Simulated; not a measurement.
## A computed series for BaAlGe: element substitutions

Base system: BaAlGe (space group P-6m2, No. 187; a = 4.340 Å, c = 5.170 Å; a cell from a computed database, its experimental status unchecked).

Each row replaces one element on all its sites; cell and atoms are relaxed.

Method: Kohn–Sham DFT with the r2SCAN+rVV10 functional, run with PAW and 500 eV plane waves, scalar-relativistic without spin-orbit coupling.

```
case     volume per atom  c/a ratio
-------  ---------------  ---------
base            28.11 Å³      1.191
Al → Ti         29.53 Å³      1.162
Ge → C                 ?      1.504
Ge → Ru         25.95 Å³          ?
Al → Tl         31.65 Å³          ?
```

Q: What belongs in the blanks?

A: 
- Ge → C, volume per atom: 18.94 Å³
- Ge → Ru, c/a ratio: 1.174
- Al → Tl, c/a ratio: 1.050

Whether these cells are dynamically stable was not tested. As relaxed here, BaTiGe, BaAlC, BaAlRu and BaTlGe are hypothetical phases, not in the database extracts checked. All final runs are without spin polarisation. An odd electron count without spin: BaAlGe, BaAlC, BaAlRu and BaTlGe. BaAlC's cell changed shape markedly on relaxing, but it kept the parent's space group and flat layers, here of Al and C. BaTiGe has a high density of states at the Fermi level and may be magnetic at this level.
